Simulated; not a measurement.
Take Si in the diamond structure (space group Fd-3m, No. 227; a = 5.470 Å) as the base.

The other end (x = 1) is Ge in the diamond structure (space group Fd-3m, No. 227): 23.91 Å³/atom, gap zero.

Computed with PBE, no spin-orbit coupling.

Before the change:

| Quantity | Result |
|---|---|
| Valence-band top at Γ | 0.00, 0.00, 0.00 eV |
| Shortest interatomic distance | 4.476 bohr |

It is then changed as follows: Ge replaces 50.0 % of the Si, ordered in a cell of 4 atoms (starting symmetry R-3m) and fully relaxed.

Tabulated Pauling electronegativity and covalent radius: Si 1.90, 1.11 Å; Ge 2.01, 1.20 Å.

Starting cell:

```xyz
4
Lattice="-2.8099 2.8099 0.0000 -2.8099 0.0000 -2.8099 -5.6198 -2.8099 2.8099" Properties=species:S:1:pos:R:3 pbc="T T T"
Ge    -8.4297     0.0000     0.0000
Si    -2.8099     0.0000     0.0000
Si    -4.2148    -1.4049     1.4049
Ge    -4.2148     1.4049    -1.4049
```

### Question
Estimate the effect on the valence-band top at Γ and shortest interatomic distance.

### Answer
The valence-band top at Γ (three highest levels, from the VBM) changes from 0.00, 0.00, 0.00 eV to 0.00, 0.00, -0.05 eV; the shortest interatomic distance decreases by 0.0136 bohr (4.476 bohr → 4.463 bohr).

Each cell is one ordered arrangement of few atoms, which overstates ordering effects compared with a random alloy. Whether these cells are dynamically stable was not tested. The zero or small gap of Ge can change with the level of theory.
